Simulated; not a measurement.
**MoSi2: response to strain**

Take MoSi$_{2}$ (space group I4/mmm, No. 139; a = 3.217 Å, c = 7.875 Å; relaxed with 0.1 eV smearing) as the base. Axes: x, y, z lie along a, b, c of the conventional cell.

Strains are applied to the cell and any free atomic positions relax.

Computed with PBE, no spin-orbit coupling.

Candidates:
(a) uniaxial strain ε_zz = −1.00 %
(b) uniaxial strain ε_zz = +1.50 %
(c) uniaxial strain ε_zz = +2.50 %

Notes on the quantities. energy relative to the base: free energy F.

Problem. Order them by energy relative to the base, highest first.

Solution. (c) uniaxial strain ε_zz = +2.50 % (+12 meV/atom), (b) uniaxial strain ε_zz = +1.50 % (+4.4 meV/atom), (a) uniaxial strain ε_zz = −1.00 % (+2.1 meV/atom)

Whether these cells are dynamically stable was not tested. The final runs are not spin-polarised.
